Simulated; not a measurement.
Consider TiO₂ in the rutile structure (space group P4_2/mnm, No. 136; a = 4.6435 Å, c = 2.9637 Å). Axes: x, y, z lie along a, b, c of the conventional cell.

All numbers come from PBE (PAW, scalar-relativistic without spin-orbit coupling), earlier PAW set.

Before the change:

- Valence-band top at Γ = 0.00, -0.42, -0.42 eV
- Electron mass = 0.58, 1.2, 1.2 mₑ (at Γ)
- Volume per atom = 10.65 Å³
- Width of the top valence band = 1.56 eV

It is then changed as follows: compressive biaxial strain of 1.97 % in the plane normal to [001], as in epitaxy on a mismatched substrate; the out-of-plane cell vector and the atoms relax.

Q: What does the calculation give for the valence-band top at Γ, electron mass, volume per atom and width of the top valence band after the change?

A: The valence-band top at Γ (three highest levels, from the VBM) changes from 0.00, -0.42, -0.42 eV to 0.00, -0.45, -0.45 eV; the electron mass (principal values) remains 0.58, 1.2, 1.2 mₑ (at Γ); the volume per atom drops by 0.28 Å³ to 10.37 Å³; the width of the top valence band goes up by 0.06 eV (1.56 eV → 1.62 eV).

The levels and masses belong to the bands next to the band gap. Masses are band curvatures over ±0.01 Å⁻¹ around the edge. No phonon test of stability was made. All final runs are without spin polarisation.
